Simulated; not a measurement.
# A computed series for hypothetical NiAs type TlCl: pressure series

The parent structure is TlCl in the NiAs type structure (space group P6_3/mmc, No. 194; a hypothetical phase, not in the database extracts checked).

```xyz
4
Lattice="4.3469 0.0000 0.0000 -2.1734 3.7645 0.0000 0.0000 0.0000 7.7256" Properties=species:S:1:pos:R:3 pbc="T T T"
Tl     0.0000     0.0000     0.0000
Tl     0.0000     0.0000     3.8628
Cl     0.0000     2.5097     1.9314
Cl     2.1734     1.2548     5.7942
```

Cell and atoms are relaxed at each pressure.

Calculations: PBEsol (plane waves to 420 eV, PAW, no spin-orbit coupling).

Question: Only one of these has no band gap. Which?
(A) pressure −1 GPa
(B) pressure 0.9 GPa
(C) pressure 2.1 GPa
(D) pressure 15 GPa
(E) pressure 4.5 GPa

Answer: D, pressure 15 GPa. Computed: pressure −1 GPa: 1.89 eV; pressure 0.9 GPa: 1.72 eV; pressure 2.1 GPa: 1.54 eV; pressure 4.5 GPa: 0.93 eV; pressure 15 GPa: zero

The mesh was chosen for an insulator and is coarse for the gapless case. From pressure 4.5 GPa on, the axis ratios lie over 15 % from the base's, so the cell there is far from its starting form. With Tl present, leaving out spin-orbit coupling can change the band edges. Load acts through the strain it causes; cell and atoms are relaxed under it. Whether these cells are dynamically stable was not tested. No other phases were tried under pressure. The final runs are not spin-polarised. A zero or small gap of TlCl under pressure 15 GPa can be the functional's error rather than a property of the material.

The program is a first-principles code.
